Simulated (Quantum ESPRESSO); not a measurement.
A zone-centre phonon calculation of CaAl2Zn2 (I4/mmm, 5 atoms in the cell) with Quantum ESPRESSO.

Method of the run: LDA (PZ), PSlibrary PAW (LDA) pseudopotentials (plane waves; Quantum ESPRESSO).

```
CELL_PARAMETERS angstrom
     -2.05088     2.05088     5.72521
      2.05088    -2.05088     5.72521
      2.05088     2.05088    -5.72521
ATOMIC_POSITIONS crystal
  Ca 0.00000 0.00000 0.00000
  Al 0.25000 0.75000 0.50000
  Al 0.75000 0.25000 0.50000
  Zn 0.39187 0.39187 0.00000
  Zn 0.60813 0.60813 0.00000
```

Reference input (self-consistent single point, DFT, LDA (PZ), plane waves, PSlibrary PAW (LDA) pseudopotentials): ecutwfc = 50 Ry; ecutrho = 300 Ry; occupations = smearing; smearing = gaussian; degauss = 0.0073499 Ry; K_POINTS = automatic 5 5 5 0 0 0; conv_thr = 1e-11 Ry. This run's input differs from it in these lines:

```diff
@@ -11,4 +11,4 @@
     ntyp = 3,
-    ecutwfc = 50,
-    ecutrho = 300,
+    ecutwfc = 25,
+    ecutrho = 150,
     occupations = 'smearing',
```

Step 2 (ph.x):

```fortran
phonons at the zone centre
&inputph
    outdir = './work',
    tr2_ph = 1.0d-14,
    fildyn = 'dyn.G',
/
0.0 0.0 0.0
```

Step 3 (dynmat.x):

```fortran
&input
    fildyn = 'dyn.G',
    asr = 'crystal',
/
```

Log, with long lists cut:

Output of step 1:

```
     Self-consistent Calculation

     iteration #  1     ecut=    25.00 Ry     beta= 0.70

     Threshold (ethr) on eigenvalues was too large:
     Diagonalizing with lowered threshold

     total energy              =    -681.20355229 Ry
     estimated scf accuracy    <       0.29307802 Ry

     iteration #  2     ecut=    25.00 Ry     beta= 0.70

     total energy              =    -681.28138505 Ry
     estimated scf accuracy    <       0.19711499 Ry

     iteration #  3     ecut=    25.00 Ry     beta= 0.70

     total energy              =    -681.32834906 Ry
     estimated scf accuracy    <       0.00330026 Ry

   [... 9 blocks of this kind left out ...]

     iteration # 13     ecut=    25.00 Ry     beta= 0.70
     c_bands:  1 eigenvalues not converged

     total energy              =    -681.33165986 Ry
     estimated scf accuracy    <          5.7E-11 Ry

     iteration # 14     ecut=    25.00 Ry     beta= 0.70
     End of self-consistent calculation

     the Fermi energy is     7.7621 ev

!    total energy              =    -681.33165986 Ry
     estimated scf accuracy    <          5.4E-12 Ry
     smearing contrib. (-TS)   =      -0.00115827 Ry
     internal energy E=F+TS    =    -681.33050159 Ry

     convergence has been achieved in  14 iterations

     Forces acting on atoms (cartesian axes, Ry/au):

     atom    1 type  1   force =     0.00000000    0.00000000    0.00000000
     atom    2 type  2   force =    -0.00000000   -0.00000000    0.00000000
     atom    3 type  2   force =     0.00000000    0.00000000    0.00000000
     atom    4 type  3   force =     0.00000000    0.00000000   -0.00126117
     atom    5 type  3   force =     0.00000000    0.00000000    0.00126117

     Total force =     0.001784     Total SCF correction =     0.000006

          total   stress  (Ry/bohr**3)                   (kbar)     P=    -1183.69
  -0.00803543   0.00000000   0.00000000        -1182.05        0.00        0.00
   0.00000000  -0.00803543   0.00000000            0.00    -1182.05        0.00
  -0.00000000  -0.00000000  -0.00806875           -0.00       -0.00    -1186.95

   JOB DONE.
```

Output of step 2:

```
     Reading xml data from directory:

     ./work/pwscf.save/
     file Ca.pz-spn-kjpaw_psl.1.0.0.UPF: wavefunction(s)  3S renormalized
     file Al.pz-n-kjpaw_psl.1.0.0.UPF: wavefunction(s)  3S 3P renormalized
     file Zn.pz-dn-kjpaw_psl.1.0.0.UPF: wavefunction(s)  4S 3D renormalized

     G-vector sticks info
     --------------------
     sticks:   dense  smooth     PW     G-vecs:    dense   smooth      PW
     Sum        1415     947    295                20127    10939    1983

     Reading collected, re-writing distributed wavefunctions in ./work/

     Number and degeneracy of irreps per q-point
       N         xq(1)         xq(2)         xq(3)   N irreps
       1   0.000000000   0.000000000   0.000000000      10
        1   1   2   2   1   1   1   2   2   2

   [... lines left out ...]
     Representation     2      1 modes -  To be done

     Representation     3      2 modes -  To be done

     Representation     4      2 modes -  To be done

     Representation     5      1 modes -  To be done

     Representation     6      1 modes -  To be done

     Representation     7      1 modes -  To be done

     Representation     8      2 modes -  To be done

     Representation     9      2 modes -  To be done

     Representation    10      2 modes -  To be done

     Alpha used in Ewald sum =   1.4000
     Representation #   1 mode #   1

     Self-consistent Calculation

      iter #   1   av.it.:   8.8
      thresh= 1.000E-02 alpha_mix =  0.700 |ddv_scf|^2 =  6.907E-05

      iter #   2   av.it.:  14.3
      thresh= 8.311E-04 alpha_mix =  0.700 |ddv_scf|^2 =  1.903E-04

   [... 7 blocks of this kind left out ...]

      iter #  10   av.it.:  13.8
      thresh= 1.515E-08 alpha_mix =  0.700 |ddv_scf|^2 =  1.388E-15
     End of self-consistent calculation

     Convergence has been achieved

     Representation #   2 mode #   2

     Self-consistent Calculation

      iter #   1   av.it.:   3.7
      thresh= 1.000E-02 alpha_mix =  0.700 |ddv_scf|^2 =  2.362E-08

      iter #   2   av.it.:  13.0
      thresh= 1.537E-05 alpha_mix =  0.700 |ddv_scf|^2 =  2.377E-09

   [... 3 blocks of this kind left out ...]

      iter #   6   av.it.:  13.5
      thresh= 1.459E-08 alpha_mix =  0.700 |ddv_scf|^2 =  1.116E-16

     End of self-consistent calculation

     Convergence has been achieved

   [... 7 blocks of this kind left out ...]

     Representation #  10 modes #  14  15

     Self-consistent Calculation

      iter #   1   av.it.:   8.8
      thresh= 1.000E-02 alpha_mix =  0.700 |ddv_scf|^2 =  2.682E-06

      iter #   2   av.it.:  16.5
   [... lines left out ...]
     freq (   4-   5) =        129.1  [cm-1]   --> E_g  X_5  M_5   R
     freq (   6-   6) =        165.7  [cm-1]   --> A_2u X_4' M_4'  I
     freq (   7-   7) =        175.6  [cm-1]   --> B_1g X_2  M_2   R
     freq (   8-   9) =        182.5  [cm-1]   --> E_u  X_5' M_5'  I
     freq (  10-  11) =        212.0  [cm-1]   --> E_u  X_5' M_5'  I
     freq (  12-  12) =        225.9  [cm-1]   --> A_1g X_1  M_1   R
     freq (  13-  13) =        232.6  [cm-1]   --> A_2u X_4' M_4'  I
     freq (  14-  15) =        266.1  [cm-1]   --> E_g  X_5  M_5   R
   JOB DONE.
```

Output of step 3:

```
     diagonalizing the dynamical matrix ...

 q =      0.00000000     0.00000000     0.00000000
 **************************************************************************
     freq (    1) =       0.000000 [THz] =       0.000003 [cm-1]
 ( -0.264826   0.000000     0.316397  -0.000000    -0.172510   0.000000   )
 ( -0.264826   0.000000     0.316397  -0.000000    -0.172510   0.000000   )
 ( -0.264826   0.000000     0.316397  -0.000000    -0.172510   0.000000   )
 ( -0.264826   0.000000     0.316397  -0.000000    -0.172510   0.000000   )
 ( -0.264826   0.000000     0.316397  -0.000000    -0.172510   0.000000   )
     freq (    2) =       0.000000 [THz] =       0.000003 [cm-1]
 (  0.353284   0.000000     0.270187   0.000000    -0.046793   0.000000   )
   [... lines left out ...]
     freq (   15) =       7.978474 [THz] =     266.133230 [cm-1]
 (  0.000000   0.000000    -0.000000   0.000000     0.000000   0.000000   )
 ( -0.430178   0.000000     0.548602   0.000000    -0.000000   0.000000   )
 (  0.430178   0.000000    -0.548602   0.000000     0.000000   0.000000   )
 (  0.072964   0.000000     0.093050   0.000000     0.000000   0.000000   )
 ( -0.072964   0.000000    -0.093050   0.000000     0.000000   0.000000   )
 **************************************************************************
```

The self-consistent cycle converged in 14 iterations, but 25 Ry is too low a cutoff for these pseudopotentials: the total energy, pressure and forces are not converged with the basis (the forces on Zn even point the other way at 50 Ry), and the frequencies should be checked at a higher cutoff.

Summary of the result:
- Free energy E − TS = -9269.9895 eV
- Fermi level (on the code's own zero) = 7.76 eV
- Pressure = -118.37 GPa (an artefact of the low cutoff: the reference input at 50 Ry gives -5.2 GPa for the same cell)
- Largest force (vector length) = 0.032 eV/Å
- Zone-centre frequencies (cm⁻¹; negative means imaginary) = 0, 0, 0, 129, 129, 166, 176, 182, 182, 212, 212, 226, 233, 266, 266

The starting cell comes from a database of computed structures (which also holds hypothetical and non-ambient phases and stackings), without a prior relaxation at this level. Its lattice was rescaled by up to half a per cent.
